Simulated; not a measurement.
# P: isotropic strain −2.06 %

Start from P in the black-P type structure (space group Cmce, No. 64; a = 3.302 Å, b = 10.691 Å, c = 4.467 Å; layered, stacked along the Cartesian y axis).

Now apply this change: every lattice vector is shortened by 2.06 %; the atoms relax in the strained cell.

Calculations: r2SCAN+rVV10 (PAW, no SOC). Γ-centred 10×10×8 mesh, Fermi–Dirac width 0.05 eV.

The volume per atom drops by 1.19 Å³ to 18.52 Å³ and the shortest interatomic distance decreases by 0.0212 Å to 2.191 Å. The energy goes up by 11 meV/atom and the pressure (mean of the normal stresses, compression positive) goes from zero to 3.1 GPa. The bands, barely apart at the start (0.02 eV), overlap by 0.08 eV after the change, and the largest internal atomic displacement is 0.035 Å.

Cost of the whole job for the changed cell (relaxation, final SCF and bands): around 2.2 core-minutes (rough).

The mesh was chosen for an insulator and is coarse for the gapless case. No phonon test of stability was made. The starting gap is smaller than the smearing width. Real black phosphorus is a narrow-gap semiconductor at ambient pressure, so this level of theory puts its gap too low.
